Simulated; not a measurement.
Relaxation of the outer planes of the (101) (indexed on the two-atom tetragonal cell) surface of TiAl in its 1x1 cell (cut with top plane Al + Ti, bottom plane Al + Ti), outermost plane spacing 2.32 Å in the ideal cut.

The numbers are results of PBE (plane waves to 420 eV, PAW), not measurements.

Slab: 20 atoms, Al10Ti10, 20.9 Å thick at the start; k 13x8x1, smearing 0.1 eV, dipole-corrected; all atoms relaxed; symmetry of the start imposed; no spin, no spin-orbit, no U.

| plane | atoms | bulk spacing to the next (Å) | relaxed spacing (Å) | change (%) | rumpling (Å) |
|---|---|---|---|---|---|
| 1 | Al + Ti | 2.320 | (withheld) | (withheld) | (withheld) |
| 2 | Al + Ti | 2.320 | 2.318 | -0.1 | 0.02 (Al outermost) |

### Question
Fill in the missing entries.

### Answer

- 1, relaxed spacing (Å): 2.314
- 1, change (%): -0.3
- 1, rumpling (Å): 0.15 (Al outermost)
